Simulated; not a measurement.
Relaxed 32-atom cells of Ga(P,As) in the zinc blende type, of low symmetry and near-random order, with the end members in the same type and cell. Here −b is the interaction parameter Ω of a regular solution. Left out are ordered and sheared cells and those that changed their type; one cell stands for each fraction.

Computed with PBE (plane waves to 420 eV, PAW). Spin–orbit coupling is left out; PBE gaps are too small against experiment.

```
cell      fraction of As  mixing enthalpy (meV a mixed site)
--------  --------------  ----------------------------------
GaP                    0                                   0
Ga4AsP3           0.2500                                  10
Ga8As3P5          0.3750                                  13
Ga2AsP            0.5000                            withheld
Ga8As5P3          0.6250                                  12
Ga4As3P           0.7500                                  10
GaAs                   1                                   0
```

### Question
Fit y = y0 + (y1 − y0) x − b x (1 − x), with y0 and y1 the end rows to the rows shown by least squares, with x the second column and y the third, and predict the withheld row.

### Answer
The fit gives b = -53, with a root-mean-square miss of 0.3 on the rows shown. At x = 0.5000 it predicts 13; the run gives 13, a miss of 0.
